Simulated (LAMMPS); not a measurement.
LAMMPS 22 Jul 2025, classical MD, Stillinger-Weber (CdTe.sw): CdTe, 31075 atoms.

```yaml
task: MD, nve
potential: Stillinger-Weber, CdTe.sw
copies_of_the_repeat_unit: 20×20×20
shape (slab and sphere leave vacuum in the box): sphere
temperature: 800 K
steps: 800
timestep: 1 fs
neighbor_skin: 2 Å
neigh_modify: every 1 delay 0 check yes
thermo: 100
newton: on (default)
atom_modify sort (bins of 2 Å where set): 1000 (default)
comm_style: brick (default)
box: 259.2 × 259.2 × 259.2 Å, the particle off centre in vacuum
start: generated zinc blende lattice, warmed in an untimed run
compared_values: energy and forces of the first step, drift over the run
```

Hardware: Arm Neoverse V2, 96 cores on 1 socket, no SMT, 1 L3 cache group.

Run on 64 ranks, it takes 4.6 s from launch to exit:

```bash
# ahead of the timed run: OMP_NUM_THREADS=1 mpirun -np 48 lmp -in in.warm -log none -nocite
OMP_NUM_THREADS=1 mpirun -np 64 lmp -in in.lmp -log log.lammps -nocite
```

From its output:

```
  using 1 OpenMP thread(s) per MPI task
  4 by 4 by 4 MPI processor grid
  31075 atoms
  master list distance cutoff = 6.518
  ghost atom cutoff = 6.518
Per MPI rank memory allocation (min/avg/max) = 3.015 | 3.096 | 3.642 Mbytes
99.7% CPU use with 64 MPI tasks x 1 OpenMP threads
...
Loop time of 4.32271 on 64 procs for 800 steps with 31075 atoms

Performance: 15.990 ns/day, 1.501 hours/ns, 185.069 timesteps/s, 5.751 Matom-step/s
99.7% CPU use with 64 MPI tasks x 1 OpenMP threads

MPI task timing breakdown:
Section |  min time  |  avg time  |  max time  |%varavg| %total
---------------------------------------------------------------
Pair    | 8.0339e-05 | 0.51862    | 4.1763     | 190.5 | 12.00
Neigh   | 6.2508e-05 | 0.0026522  | 0.021822   |  13.2 |  0.06
Comm    | 0.00089939 | 0.022342   | 0.19598    |  27.2 |  0.52
Output  | 0.00025714 | 0.038735   | 0.044293   |   7.4 |  0.90
Modify  | 0.00012587 | 0.0024321  | 0.018563   |  12.2 |  0.06
Other   |            | 3.738      |            |       | 86.47

Nlocal:        485.547 ave        3920 max           0 min
Histogram: 56 0 0 0 0 0 0 0 0 8
Nghost:        289.047 ave        2066 max           0 min
Histogram: 56 0 0 0 0 0 0 0 0 8
Neighs:              0 ave           0 max           0 min
Histogram: 64 0 0 0 0 0 0 0 0 0
FullNghs:      14177.4 ave      114638 max           0 min
Histogram: 56 0 0 0 0 0 0 0 0 8

Total # of neighbors = 907352
Ave neighs/atom = 29.198777
Neighbor list builds = 8
Dangerous builds = 0
```

Each time is the median wall time of two to five repeats, run one at a time on the otherwise empty machine; start-up is included. Processes are pinned to neighbouring cores unless said otherwise. Build: PyPI wheel: MPICH, OPENMP and OPT packages. Other compilers and libraries give other times. Scratch files lie in a memory file system. A preparatory run goes ahead and isn't timed.

### Question
Read the timing block: which change would cut the largest part, on the same cores and with the result kept within 1.0 meV/atom in energy, 10 meV/Å in forces on 48 atoms, 0.20 meV an atom in drift of the total energy?

### Answer
The largest part is other (Other), 82 % of the time from launch to exit. One change that relieves it (others may too): going from balance = none (default) to balance = balance 1.05 shift xyz 20 1.02, one of the fastest of the measured ones that keep the result: 4.6 s to 0.89 s (5.1× as fast). The largest move is in other (Other): 3.7 s to 0.016 s. The slowest rank's pair time is 8.05 times the mean in the first run and 1.24 times in the second; the others wait. These two results differ by: energy equal as printed, forces on 48 atoms equal as printed, drift of the total energy equal as printed. Others tried: balance = fix b all balance 200 1.1 shift xyz 10 1.05 weight time 0.8 (0.89 s); balance = balance 1.05 rcb, comm = tiled (0.89 s); balance = fix b all balance 200 1.1 shift xyz 10 1.05 (0.90 s); balance = fix b all balance 200 1.1 rcb, comm = tiled (0.91 s). Launch, exit and the like take 0.23 s of the 0.89 s.
